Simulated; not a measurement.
For HfSi2 (C49 type, Cmcm, No. 63, 6 atoms in the cell), PBEsol (PAW) gives:

```
Item                         Value
------------------  --------------
volume per atom      15.87 Å³/atom
formation enthalpy  -0.664 eV/atom
```

What does PBE-D3(BJ) (PAW) give for the same quantities?


- equilibrium volume per atom: 15.80 Å³/atom (falls by 0.4 %)
- formation enthalpy: -0.668 eV/atom (moves by -0.004 eV/atom)

Changes are worked out from the printed values.

Unless a cell is named, each level is at its own relaxed cell (PBEsol 15.87, PBE-D3(BJ) 15.80 Å³/atom).

Levels without +SOC leave out spin–orbit coupling, which shifts energies and cells of such heavy elements.

Caveats: the relaxation could not lower the start's symmetry, so the cell can be a saddle point above a distorted one (PBEsol, PBE-D3(BJ)). The program's density-functional and Hartree–Fock values are scalar-relativistic unless marked +SOC, with PAW data made under PBE.

C49 is the known structure of HfSi2. The volumes are from a cell built from the prototype, the formation enthalpies (against hcp Hf and diamond Si, static lattice) from the matching filed structure, Materials Project mp-1069.
